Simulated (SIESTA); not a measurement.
Worked example: self-consistent single point of Ag (Fm-3m, 1 atom in the cell) in SIESTA.

Level of theory: GGA PBE with spin-orbit coupling, numerical atomic orbitals TZP, PseudoDojo PBE fully relativistic norm-conserving potentials (rewritten from UPF to PSML) run with SIESTA.

```
Ag
1.0
    0.00000     2.06080     2.06080
    2.06080     0.00000     2.06080
    2.06080     2.06080     0.00000
Ag
1
Direct
  0.00000   0.00000   0.00000
```

Reference input (self-consistent single point, DFT, GGA PBE, numerical atomic orbitals TZP, PseudoDojo PBE standard norm-conserving potentials (rewritten from UPF to PSML)): XC.functional = GGA; XC.authors = PBE; potentials = PseudoDojo PBE standard; PAO.BasisSize = TZP; PAO.EnergyShift = 0.01 Ry; MeshCutoff = 350 Ry; kgrid.MonkhorstPack = 9 9 9; OccupationFunction = MP; OccupationMPOrder = 0; ElectronicTemperature = 3156.43 K; MaxSCFIterations = 150; SCF.Mixer.Method = Pulay. This run's input differs from it in these lines:

```diff
@@ -1,2 +1,2 @@
-# files in the folder: Ag.psml (PseudoDojo PBE standard)
+# files in the folder: Ag.psml (PseudoDojo PBE fully relativistic)
 SystemName  Ag
@@ -33,2 +33,6 @@
 ElectronicTemperature        3156.43 K
+Spin                         spin-orbit
+%block DM.InitSpin
+  1 0.00 0.00 0.00
+%endblock DM.InitSpin
```

The program printed (abridged):

```
        iscf     Eharris(eV)        E_KS(eV)     FreeEng(eV)     dDmax    Ef(eV) dHmax(eV)
   scf:    1    -4202.362427    -4212.345357    -4212.357588  1.256655 -0.398880 13.020874
     spin moment: {S} , |S| = {   -0.00000    0.00000   -0.00000 }     0.00000
   scf:    2    -4218.415749    -4215.768203    -4215.774627  0.400650 -1.210386  5.972986
     spin moment: {S} , |S| = {   -0.00000    0.00000    0.00000 }     0.00000
   scf:    3    -4217.043626    -4216.620004    -4216.624769  0.239812 -1.706691  0.407497
     spin moment: {S} , |S| = {    0.00000    0.00000    0.00000 }     0.00000
   [... lines left out ...]
   scf:    7    -4216.622964    -4216.622764    -4216.627712  0.001207 -1.837666  0.002526
     spin moment: {S} , |S| = {   -0.00000    0.00000   -0.00000 }     0.00000
mix: Pulay -- inversion failed, > SVD [rank/size] 3 / 6
   scf:    8    -4216.622748    -4216.622764    -4216.627712  0.000095 -1.837338  0.000298
     spin moment: {S} , |S| = {   -0.00000   -0.00000    0.00000 }     0.00000
mix: Pulay -- inversion failed, > SVD [rank/size] 3 / 7
   scf:    9    -4216.622764    -4216.622764    -4216.627712  0.000003 -1.837337  0.000241
     spin moment: {S} , |S| = {   -0.00000   -0.00000    0.00000 }     0.00000
SCF Convergence by DM+H criterion
max |DM_out - DM_in|         :     0.0000027819
max |H_out - H_in|      (eV) :     0.0002411505
SCF cycle converged after 9 iterations

Using DM_out to compute the final energy and forces

siesta: E_KS(eV) =            -4216.6228

siesta: E_KS - E_eggbox =     -4216.6228

siesta: Atomic forces (eV/Ang):
     1    0.000000   -0.000000   -0.000000
   Tot    0.000000   -0.000000   -0.000000
   Max    0.000000
   Res    0.000000    sqrt( Sum f_i^2 / 3N )
   Max    0.000000    constrained

Stress tensor Voigt[x,y,z,yz,xz,xy] (kbar):       15.72       15.72       15.72       -0.25       -0.25       -0.25
(Free)E + p*V (eV/cell)    -4216.7995
Target enthalpy (eV/cell)    -4216.6277

siesta: Program's energy decomposition (eV):
siesta: Enl(+so)=       -52.107720
siesta: Eso(nil)=         0.000000
   [... lines left out ...]
siesta: FreeEng =     -4216.627712
siesta: Cell volume =         17.503984 Ang**3
siesta:         -15.72026941        -15.72026941  kBar
   [... lines left out ...]
    1     Total    19.00000   0.00000     -0.000  -0.000   0.000

Total              19.00000   0.00000     -0.000  -0.000   0.000

Mulliken Atomic Populations:
Atom #   charge [q] valence [e]           S      Sx [e]      Sy [e]      Sz [e]  Species
     1     0.000000   19.000000    0.000000   -0.000000   -0.000000    0.000000  Ag
 Total     0.000000                0.000000   -0.000000   -0.000000    0.000000
```

The run converged in 9 iterations. Against the reference run the pressure goes from 0.11 to -1.57 GPa. The pseudopotential changed together with the spin-orbit setting, so this shift is not the effect of spin-orbit coupling alone, which hardly changes the equilibrium volume of silver; most of it is likely to come from the change of potential and its treatment.

The starting cell comes from a database of computed structures (which also holds hypothetical and non-ambient phases and stackings), without a prior relaxation at this level. Its lattice was rescaled by a random factor within 2.5 % of one. Values carry the incompleteness of an atom-centred basis.

Cost on one core of a shared machine: roughly 40 s.
